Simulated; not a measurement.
Sensitivity of a calculation on Cs2TlInCl6 (P1, 10 atoms in the cell) to its settings

```yaml
crystal:
  lattice:
    - [0.00000, 5.62816, 5.62816]
    - [5.62816, 0.00000, 5.62816]
    - [5.62816, 5.62816, 0.00000]
  atoms:
    - { symbol: Cs, position: [0.74796, 0.74815, 0.77031] }
    - { symbol: Cs, position: [0.24990, 0.23507, 0.24412] }
    - { symbol: Tl, position: [0.50926, 0.50877, 0.48673] }
    - { symbol: In, position: [0.98808, 0.00585, 0.00650] }
    - { symbol: Cl, position: [0.78099, 0.22888, 0.21743] }
    - { symbol: Cl, position: [0.21936, 0.76253, 0.77664] }
    - { symbol: Cl, position: [0.22690, 0.75833, 0.23513] }
    - { symbol: Cl, position: [0.77894, 0.21974, 0.77868] }
    - { symbol: Cl, position: [0.22305, 0.24466, 0.76073] }
    - { symbol: Cl, position: [0.77556, 0.78802, 0.22372] }
```

Base run A: HSE06, default PAW files made with PBE, self-consistent single point.

Its settings: basis.ecutwfc = 420 eV; kpoints.mp_grid.grid = 2 2 2; hamiltonian.xc = hse06; hamiltonian.pseudopotentials = {kind: paw} (the program's default PAW files); scf.occupations.method = fermi_dirac; scf.occupations.width = 0.02 eV.

The starting cell comes from a database of computed structures (which also holds hypothetical and non-ambient phases and stackings), without a prior relaxation at this level. Its atoms were displaced at random from the sites of space group no. 225. Spin-orbit coupling is off. In the base run, forces exceed 1 eV/Å. The program's pressure includes its estimate of the finite-basis (Pulay) stress.

ΔF is the free energy per atom less that of run A. A dash stands where there is no value to compare (another energy zero or no entropy term, no result, no spin, no clean gap, or a mesh too coarse for one). Absolute energies have different zeros for different potentials, functionals, Hubbard and dispersion terms and are not compared across them.

Runs D sample the zone with one or two k-points, far too few for so small a cell.

| run | change | ΔF (meV/atom) | pressure (GPa) | largest force (eV/Å) | gap on the mesh (eV) | k-points |
|---|---|---|---|---|---|---|
| A | base | 0.00 | -0.16 | 1.331 | 3.469 | 8 |
| B | hamiltonian.xc: hse06 → pbesol [PBEsol] | – | -0.97 | 1.319 | 2.433 | 8 |
| C | hamiltonian.xc: hse06 → pbe0 [PBE0] | – | -0.20 | 1.328 | 4.168 | 8 |
| D | kpoints.mp_grid.grid: 2 2 2 → 1 1 1 | 105.3 | 1.53 | 1.364 | 5.928 | 1 |
| E | kpoints.mp_grid.shift: default → 0.5 0.5 0.5 | -3.2 | -0.21 | 1.336 | 4.223 | 4 |
| F | scf.convergence.dr2_threshold: default (1e-07 eV) → 0.001 eV | 0.00 | -0.16 | 1.331 | 3.469 | 8 |
| G | scf.mixing.algorithm: default (the program chose MSR1) → broyden; scf.mixing.beta: default → 1 | 0.00 | -0.16 | 1.331 | 3.469 | 8 |
| H | basis.precision: default → f64 | 0.00 | -0.16 | 1.331 | 3.469 | 8 |

Run B against A: The pressure goes from -0.16 to -0.97 GPa, the largest force goes from 1.331 to 1.319 eV/Å and the gap on the mesh goes from 3.469 to 2.433 eV.

Run D against A: The free energy goes up by 105 meV/atom, the pressure goes from -0.16 to 1.53 GPa, the largest force goes from 1.331 to 1.364 eV/Å and the gap on the mesh goes from 3.469 to 5.928 eV.

Run C against A: The pressure moves little (-0.16 to -0.20 GPa), the largest force hardly changes (1.331 to 1.328 eV/Å) and the gap on the mesh goes from 3.469 to 4.168 eV.

Keys are those of the program.
